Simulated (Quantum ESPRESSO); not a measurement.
Quantum ESPRESSO 7.5, DFT, PBE, plane waves, PseudoDojo 0.5 standard norm-conserving PBE (local tails restored to the Coulomb form): Fe(100) slab of 3 layers, 1x1, unrelaxed, 3 atoms, spin-polarised from a ferromagnetic start (nspin = 2, starting_magnetization 0.3 on Fe). Basis and mesh were picked for this test and aren't claimed converged.

```yaml
cell: 2.87, 2.87, 18.87 Å; 90, 90, 90°
task: scf
k mesh: 5×5×1
ecutwfc: 90 Ry
ecutrho: 360 Ry
occupations: smearing
smearing: mv
degauss: 0.02 Ry
conv_thr: 3e-09 Ry
tprnfor: true
tstress: false
k-point pools (-nk): 4
diagonalization: david (default)
k-points computed (for each spin): 6
bands: 29
electrons: 48
G-vectors of the density: 120707
FFT grid: 36×36×216
symmetry_operations: 16
```

Settings of this run: mixing_mode = plain, mixing_beta = 0.7, mixing_ndim = 2; 8 ranks.

```tsv
SCF iteration	band solver's avg # of iterations (first pass)	estimated scf accuracy (Ry)
1	3.2	1.69059356
2	9.1	62.36755176
3	7.6	1.34194098
4	3.2	0.98933781
5	2.1	0.27974071
6	4.1	0.41086633
7	9.1	24.84085604
8	7.7	0.09137127
9	2.7	0.04653837
10	3.8	0.09597179
11	6.4	5.54096706
12	6.2	0.01493497
13	2.2	0.01020718
14	3.5	0.00785790
…	…	…
20	4.3	0.00083084
21	2.0	0.00096652
22	2.7	0.00034538
23	4.9	0.01379215
24	5.0	0.00007492
25	2.2	0.00005406
26	2.7	0.00002784
27	4.1	0.00030744
…	…	…
32	3.4	0.00000041
33	2.0	0.00000015
34	2.3	0.00000003
35	3.5	0.00000006
36	2.8	5.3E-09
37	1.9	4.4E-09
38	3.4	0.00000004
39	2.9	1.2E-09
```

It converged after 39 SCF iterations.

Question: Which change of one setting makes this cycle converge in far fewer steps?

Answer: Several could match; the one computed here: mixing_ndim = 4 (19 SCF iterations) or mixing_ndim = 8 (default) (20 SCF iterations), all else kept. The other changes of this size gave: mixing_ndim = 16 (22). With more settings changed, the fewest of all runs of this system: mixing_beta = 0.4, mixing_ndim = 8 (default) (15). The first change moves the result by: energy equal as printed, forces (largest component) 0.18 meV/Å, absolute magnetization equal as printed. Counts are of single runs.
